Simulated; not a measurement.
Cubic perovskite CsPbF3, treated with r²SCAN-D4 (plane waves, PAW).

Settings: plane-wave cutoff 560 eV, 8×8×8 k mesh, Fermi–Dirac smearing 0.01 eV, scalar-relativistic PAW data made under PBE.

Properties against volume:

```
V (Å³/atom)  P (GPa)  direct gap at Γ (eV)  smallest gap on the k mesh (eV)
-----------  -------  --------------------  -------------------------------
21.086          3.34                 8.939                            2.843
21.534          2.10                 8.903                            2.953
21.983          0.99                 8.866                            3.057
22.432          0.00                 8.827                            3.153
22.880         -0.88                 8.705                            3.243
23.329         -1.66                 8.588                            3.327
23.778         -2.36                 8.476                            3.404
```

The fundamental gap (3.15 eV at the equilibrium volume, with added k points) lies elsewhere than Γ–Γ.

Spin–orbit coupling is not included; with these elements it can move the gap by several tenths of an eV or more.
